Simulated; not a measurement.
Start from AgI in the zinc blende structure (space group F-43m, No. 216; a = 6.628 Å).

(Cell as relaxed with PBE.)

Levels (PAW): PBE (420 eV, no spin-orbit coupling); PBEsol (420 eV, no SOC).

Each level relaxes its own structure.

```json
[
 {"base": "volume per atom", "PBE": "36.39 Å³", "PBEsol": "33.54 Å³"},
 {"base": "lattice parameter a", "PBE": "6.628 Å", "PBEsol": "6.450 Å"},
 {"base": "band gap", "PBE": "1.34 eV", "PBEsol": "1.20 eV"}
]
```

One thing is altered: electrons 1.5×10^21 cm⁻³, on a uniform background at fixed cell.

| quantity | PBE | PBEsol |
|---|---|---|
| gap between the host's bands | 1.29 eV | ___ |
| shift of the gap caused by the change | -0.06 eV | ___ |

Task: Given the PBE results, estimate those of PBEsol.

Result: 
- gap between the host's bands, PBEsol: 1.15 eV
- shift of the gap caused by the change, PBEsol: -0.05 eV

PBE's gap between the host's bands lies 0.14 eV above PBEsol's. Neither level is exact; PBEsol is the comparison here, not a measurement.

Carriers are added with a uniform compensating background; total energy and stress of such cells depend on the potential's zero and are not compared; many-body gap narrowing is missing at this level. Spin-orbit coupling, missing from the scalar runs, can matter with I. No phonon test of stability was made.
